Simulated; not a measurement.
The slab is Si(100) surface of dimers buckled in the p(2x2) pattern, one row of 4 dimers, 5 layers, bottom layer H-capped and fixed; cell 7.7 x 15.3 Å; about 6 Å thick over the host's atoms, 24 atoms held; the lower dihydride is canted and the layers over it are shifted sideways by a few tenths of an Å, alike in all states. Method: PBE-D3(BJ) (plane waves to 420 eV, PAW). Sampling: 2x1x1 k points. The slab states were run without spin polarisation. A thicker slab, a larger cell or a denser mesh can move such energies by a tenth of an eV or more. Energies are static: no zero-point or thermal part. Each state was relaxed from one prepared geometry.

One Si2H6 a cell is brought to Si(100) with buckled dimers. Relaxed result near the molecule:

```csv
atom,x (Å),y (Å),z (Å)
Si(1),1.967,4.528,7.209
Si(5),1.060,6.531,6.408
Si(7),4.686,6.268,6.378
Si(28),1.548,8.336,7.870
Si(30),3.876,8.289,7.270
Si(a0),2.161,6.632,10.561
Si(a1),3.867,8.198,10.178
H(a2),1.700,5.871,9.349
H(a3),2.691,5.615,11.532
H(a4),1.035,7.374,11.206
H(a5),5.075,8.048,11.061
H(a6),4.648,7.991,8.814
H(a7),3.440,9.626,10.171
```

### Question
What is the energy change on arrival against the free Si2H6 and the slab before, and how much of it is dispersion?

### Answer
-0.68 eV (negative: bound); the D3 term gives -0.47 eV of it. Bonds to the surface: Si(30)-H(a6) 1.75 Å. The molecule is still whole: its Si(a1)-H(a6) bond is stretched, not broken, as H(a6) leans on Si(30).
